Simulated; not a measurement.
Unnamed-code run on BaMg6Zn (Amm2, 8 atoms in the cell): self-consistent single point

Level of theory: PBEsol, PAW files made with PBE (plane waves; the unnamed code).

This input was run:

Unnamed-code input:
```yaml
crystal:
  lattice:
    - [5.073200, 0.000000, 0.000000]
    - [0.000000, 3.510025, 6.053905]
    - [0.000000, -3.510025, 6.053905]
  atoms:
    - { symbol: Ba, position_ang: [2.536600, 0.000000, 8.149404] }
    - { symbol: Mg, position_ang: [0.000000, -1.976214, 6.866581] }
    - { symbol: Mg, position_ang: [0.000000, 1.976214, 6.866581] }
    - { symbol: Mg, position_ang: [0.000000, -0.000000, 4.032022] }
    - { symbol: Mg, position_ang: [2.536600, -1.841078, 5.088913] }
    - { symbol: Mg, position_ang: [2.536600, 1.841078, 5.088913] }
    - { symbol: Mg, position_ang: [2.536600, -0.000000, 1.958438] }
    - { symbol: Zn, position_ang: [0.000000, 0.000000, 10.380389] }
basis:
  ecutwfc: 420.0
kpoints:
  mp_grid:
    grid: [4, 3, 3]
hamiltonian:
  xc: pbesol
  pseudopotentials:
    paw: { folder: ./paw }
    kind: paw
scf:
  occupations:
    method: gaussian
    width: 0.136
output:
  forces: true
  eigenvalues: true
  stress: true
```

Output (repeated stretches shortened):

```
WARN dft: RAYON_NUM_THREADS=1 ignored (pool sized by the plan → 1); use --threads N
Pseudopotentials: kind: paw
Pseudopotential: Ba, paw, valence charge 10
Pseudopotential: Mg, paw, valence charge 10
Pseudopotential: Zn, paw, valence charge 12
Crystal: 8 atoms, lattice volume = 215.604 Å³
Basis set: ecut = 420 eV, 4223 PW (Γ), exchange–correlation on 72×96×96 points (8 copies of the dense FFT grid, shifted against one another)
Bands: 50, of which v1, the nominal top of the filled ones, is band 41 counted from 1 (40 counted from 0)
Symmetry: 4 space group operations
Space group: Amm2 (ITA 38), of the structure as read, at distance tolerance 6.0e-5 Å
k-points: 12 of 36 (time reversal used)
PAW frozen core: Ba, regenerated for the run's functional, and the local potential with it
PAW frozen core: Mg, regenerated for the run's functional, and the local potential with it
PAW frozen core: Zn, regenerated for the run's functional, and the local potential with it
Initial density: superposition of atomic densities (chi_scale 0.1, normalization cell, long waves kept (reshape's long-wave potential 0.00 eV rms))
Initial wavefunctions: pseudopotential atomic-orbital guess
Eigensolver: davidson
Functional: x = pbesol(κ = 0.804, μ = 0.12345679012345678), c = pbesol(β = 0.046)
SCF iter   1: F=—  HF=-20618.035518 eV  |F-HF|=—  |Δ(HF+E_count)|=         —  Δρ=5.56e-2  dr2=1.36e1  ethr=3.10e-3  ⟨swp⟩=11.5  Hψ=2959  notcnv=0
all-band conjugate gradients solve this SCF's bands
preconditioner: auto → Kerker (q_TF=auto, 2.322 Å⁻¹)
SCF iter   2: F=—  HF=-20616.148886 eV  |F-HF|=—  |Δ(HF+E_count)|=    1.89e0  Δρ=2.55e-2  dr2=3.24e0  ethr=3.10e-3  ⟨swp⟩=3.0  Hψ=1166  notcnv=0  defer=29
SCF iter   3: F=—  HF=-20615.527978 eV  |F-HF|=—  |Δ(HF+E_count)|=   6.21e-1  Δρ=1.30e-2  dr2=1.47e0  ethr=3.10e-3  ⟨swp⟩=2.7  Hψ=951  notcnv=0  defer=29
SCF iter   4: F=—  HF=-20615.207208 eV  |F-HF|=—  |Δ(HF+E_count)|=   3.21e-1  Δρ=4.80e-3  dr2=7.85e-2  ethr=1.79e-3  ⟨swp⟩=3.5  Hψ=1008  notcnv=0  defer=23
SCF iter   5: F=—  HF=-20615.197494 eV  |F-HF|=—  |Δ(HF+E_count)|=   9.71e-3  Δρ=2.63e-3  dr2=1.75e-2  ethr=9.57e-5  ⟨swp⟩=2.0  Hψ=861  notcnv=0  defer=24
SCF iter   6: F=—  HF=-20615.193315 eV  |F-HF|=—  |Δ(HF+E_count)|=   4.18e-3  Δρ=8.74e-4  dr2=1.06e-3  ethr=2.14e-5  ⟨swp⟩=2.0  Hψ=767  notcnv=0  defer=24
SCF iter   7: F=—  HF=-20615.193199 eV  |F-HF|=—  |Δ(HF+E_count)|=   1.16e-4  Δρ=2.53e-4  dr2=1.23e-4  ethr=1.30e-6  ⟨swp⟩=2.0  Hψ=775  notcnv=0  defer=24
SCF iter   8: F=—  HF=-20615.193161 eV  |F-HF|=—  |Δ(HF+E_count)|=   3.75e-5  Δρ=5.21e-5  dr2=7.18e-6  ethr=1.50e-7  ⟨swp⟩=2.0  Hψ=805  notcnv=0  defer=24
SCF iter   9: F=—  HF=-20615.193173 eV  |F-HF|=—  |Δ(HF+E_count)|=   1.21e-5  Δρ=1.69e-5  dr2=8.65e-7  ethr=8.76e-9  ⟨swp⟩=2.0  Hψ=1069  notcnv=0  defer=24
SCF iter  10: F=-20615.193173 eV  HF=-20615.193173 eV  |F-HF|=3.06e-8  |Δ(HF+E_count)|=   2.80e-7  Δρ=3.45e-6  dr2=4.59e-8  ethr=1.22e-10  ⟨swp⟩=11.3  Hψ=3357  notcnv=0
SCF 1 converged in 10 iterations: F = -20615.193173 eV  dr2 = 4.59e-8
SCF converged after 10 iterations
Free energy (F): -20615.193173 eV
Harris-Foulkes:  -20615.193173 eV  (|F-HF|=3.06e-8)
Internal energy: -20615.132109 eV  (E = F + TS)
E sigma→0 (E₀):  -20615.162641 eV
Entropy (-TS):   -0.061064 eV (-7.633 meV/atom)
Fermi energy:    5.748685 eV
--- Per-component energies (eV) ---
  E_band       = -2215.759815
  E_kinetic    = 718.491138
  E_local      = -13158.851307  (includes V_loc(G=0)·N_el)
  E_nonlocal   = 2091.082498
  E_hartree    = 4614.375367
  E_xc         = -424.958039
  E_vxc        = -374.769385  (∫ρ·V_xc dr)
  E_paw        = -8711.038726  (= ΣΔE_a)
  E_vpaw       = -720.466084  (= ΣTr[D̂ρ^β])
  E_aug_tail   = -0.001152  (compensation charges beyond the density's cutoff)
  E_ewald      = -5745.533855
  E_core_change = 1.301967  (= ΣΔE_core)
  E_smearing   = -0.061064  (= −TS)
  E_closure    = -0.000000  (closes the sum)
  Σ components = -20615.193173   (vs F -20615.193173, Δ=0.00e0)
--- Forces (eV/Å), atoms counted from 1 ---
  atom   1  Ba     0.00000000     0.00000000     0.10728585
  atom   2  Mg     0.00000000     0.00889039    -0.04531698
  atom   3  Mg     0.00000000    -0.00889039    -0.04531698
  atom   4  Mg     0.00000000     0.00000000    -0.03264146
  atom   5  Mg    -0.00000000    -0.03565189     0.00095521
  atom   6  Mg    -0.00000000     0.03565189     0.00095521
  atom   7  Mg     0.00000000     0.00000000    -0.01522118
  atom   8  Zn     0.00000000     0.00000000     0.02928632
  max |Σ_I F_I| component: 1.40e-5 eV/Å
--- Stress (GPa, compression-positive) ---
       -1.551026       0.000000       0.000000
        0.000000      -0.758769       0.000000
        0.000000       0.000000      -0.926617
  P = ⅓ Tr σ = -1.0788 GPa (-10.788 kbar)
  The stress holds the Pulay correction. Without it, at fixed plane waves, as pw.x and ABINIT print it: P = -1.0912 GPa
--- Band table (eV; the first three rows and the last of 12) ---
  k-point 0: bands = ["-70.3101", "-69.9873", "-69.9870", "-69.9184", "-69.9175", "-69.8737", "-37.2508", "-37.2507", "-37.2491", "-36.9455", "-36.9431", "-36.9291", "-36.9245", "-36.9206", "-36.9200", "-36.8784", "-36.8682", "-36.8608", "-36.8563", [...]
  k-point 1: bands = ["-70.3101", "-69.9873", "-69.9870", "-69.9184", "-69.9175", "-69.8737", "-37.2508", "-37.2507", "-37.2491", "-36.9451", "-36.9434", "-36.9284", "-36.9252", "-36.9205", "-36.9201", "-36.8780", "-36.8685", "-36.8607", "-36.8565", [...]
  k-point 2: bands = ["-70.3101", "-69.9873", "-69.9870", "-69.9184", "-69.9175", "-69.8737", "-37.2508", "-37.2507", "-37.2491", "-36.9455", "-36.9431", "-36.9290", "-36.9244", "-36.9206", "-36.9200", "-36.8784", "-36.8682", "-36.8608", "-36.8563", [...]
  k-point 11: bands = ["-70.3101", "-69.9872", "-69.9870", "-69.9184", "-69.9175", "-69.8737", "-37.2508", "-37.2507", "-37.2491", "-36.9452", "-36.9436", "-36.9285", "-36.9253", "-36.9203", "-36.9199", "-36.8781", "-36.8683", "-36.8609", [...]
```

The run converged in 10 iterations.

The starting cell comes from a database of computed structures (which also holds hypothetical and non-ambient phases and stackings), without a prior relaxation at this level. The unnamed code's pressure includes its estimate of the finite-basis (Pulay) stress.
